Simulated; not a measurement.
# rock-salt YAs (0 0 1) on zinc-blende InP (0 0 1) (film strained to the substrate, faces as cut)

A periodic stack without vacuum, rock-salt YAs (0 0 1) on zinc-blende InP (0 0 1) (film strained to the substrate, faces as cut): substrate slab In6P5, film As4Y4, surface cells [[1, 0], [1, 1]] and [[1, 0], [1, 1]], film strained by +2.3 and +2.3 %, faces In/In and AsY/AsY as cut (like faces can put a slab off its formula).

The start was prepared with a machine-learned potential, and the result is one local minimum, with the in-plane cell held and forces under 0.04 eV/Å; the film can end far from its bulk form.

Level of theory: PBE (plane waves to 420 eV, PAW). No spin–orbit coupling; the runs are not spin-polarised; PBE gaps are too small against experiment. Its k-point mesh 7×7×1, Fermi–Dirac width 0.05 eV.

The interface area is 17.8 Å² and the period is 28.76 Å. The gaps between the outermost planes at the two interfaces is 2.51 and 2.65 Å and the In–Y contacts across the interfaces within 1.22 times the sum of covalent radii comes out as 3, mean 3.38 Å. The As–In contacts across the interfaces within 1.22 times the sum of covalent radii is 2, mean 2.90 Å and the estimate of the barrier comes out as withheld, since the Fermi level falls at or inside a band of the host, which a slab this thin can't settle. The slope of the mean potential energy in the substrate comes out as -2.9 MV/cm × e.

```
In6Y4As4P5
1.0
    4.21268     0.00262     0.12005
    0.00001     4.21435    -0.08006
    0.81167     0.86633    28.78019
In P As Y
6 5 4 4
Direct
  0.91501   0.98218   0.15003
  0.43748   0.62987   0.04660
  0.83281   0.97387   0.35739
  0.37425   0.48262   0.25373
  0.61529   0.95884   0.56363
  0.29981   0.46599   0.46124
  0.92570   0.48879   0.09765
  0.85398   0.47784   0.30604
  0.39440   0.98678   0.20234
  0.77553   0.46233   0.51489
  0.31228   0.96998   0.40979
  0.32235   0.44649   0.75166
  0.88319   0.95420   0.65098
  0.22938   0.41936   0.95445
  0.78226   0.93870   0.85167
  0.82128   0.94635   0.75197
  0.37310   0.45372   0.65396
  0.73304   0.92833   0.94965
  0.28554   0.44038   0.85244
```
